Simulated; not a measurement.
Start from BeTe in the zinc blende structure (space group F-43m, No. 216; a = 5.664 Å). Axes: x, y, z lie along the cube axes.

Structures relaxed with PBE (PAW, spin-orbit coupling left out).

Base:

Simulated powder pattern, Mo Kα, λ = 0.71073 Å (kinematic, ideal powder, no thermal factors, no anomalous dispersion; the 14 strongest lines at most, above 2 %, up to 2θ = 40°):

```tsv
2θ (°)	I/Imax (%)	hkl
12.48	100	(111)
14.42	47	(200)
20.44	45	(220)
24.02	52	(311)
25.11	14	(222)
29.07	8.0	(400)
31.75	22	(331)
32.59	19	(420)
35.80	17	(422)
38.06	16	(511)
```

Perturbation: compressive biaxial strain of 0.90 % in the plane normal to [111], as in epitaxy on a mismatched substrate; the out-of-plane cell vector and the atoms relax.

After the change:

Simulated powder pattern, Mo Kα, λ = 0.71073 Å (kinematic, ideal powder, no thermal factors, no anomalous dispersion; the 14 strongest lines at most, above 2 %, up to 2θ = 40°):

| 2θ (°) | I/Imax (%) | hkl |
|---|---|---|
| 12.43 | 34 | (1 -1 1) |
| 12.57 | 100 | (111) |
| 14.49 | 63 | (200) |
| 20.46 | 30 | (202) |
| 20.63 | 30 | (220) |
| 24.01 | 18 | (3 -1 1) |
| 24.16 | 35 | (311) |
| 24.23 | 17 | (131) |
| 25.30 | 14 | (222) |
| 29.22 | 11 | (400) |
| 32.03 | 15 | (331) |
| 32.64 | 13 | (402) |
| 32.87 | 12 | (420) |
| 36.04 | 11 | (422) |

The indices refer to the base's conventional cell; one index is shown for lines that coincide. The space group is now R3m (No. 160).

No phonon test of stability was made.
